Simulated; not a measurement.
## PbSe, response to strain

Consider PbSe in the rock salt structure (space group Fm-3m, No. 225; a = 6.102 Å). Axes: x, y, z lie along the cube axes.

Strains are applied to the cell and any free atomic positions relax.

Method: PBEsol, PAW, cutoff 420 eV, no SOC.

Notes on the quantities. energy relative to the base: free energy F.

```csv
variant,band gap,volume per atom,energy relative to the base
base,0.17 eV,28.39 Å³,0 meV/atom
uniaxial strain ε_zz = −2.00 %,0.08 eV,27.83 Å³,+5.3 meV/atom
uniaxial strain ε_zz = −1.00 %,0.13 eV,28.11 Å³,+1.3 meV/atom
uniaxial strain ε_zz = −0.50 %,?,28.25 Å³,+0.3 meV/atom
uniaxial strain ε_zz = +0.50 %,0.18 eV,28.54 Å³,+0.3 meV/atom
uniaxial strain ε_zz = +1.00 %,?,28.68 Å³,+1.2 meV/atom
uniaxial strain ε_zz = +1.50 %,0.21 eV,28.82 Å³,+2.6 meV/atom
uniaxial strain ε_zz = +2.00 %,?,28.96 Å³,+4.5 meV/atom
uniaxial strain ε_zz = +2.50 %,?,29.10 Å³,+6.9 meV/atom
uniaxial strain ε_zz = +3.00 %,0.24 eV,29.25 Å³,+9.7 meV/atom
```

Task: What belongs in the blanks?

Result: 
- uniaxial strain ε_zz = −0.50 %, band gap: 0.15 eV
- uniaxial strain ε_zz = +1.00 %, band gap: 0.20 eV
- uniaxial strain ε_zz = +2.00 %, band gap: 0.22 eV
- uniaxial strain ε_zz = +2.50 %, band gap: 0.23 eV

Spin-orbit coupling, missing from the scalar runs, can matter with Pb. No phonon test of stability was made. A zero or small gap of PbSe can be the functional's error rather than a property of the material.
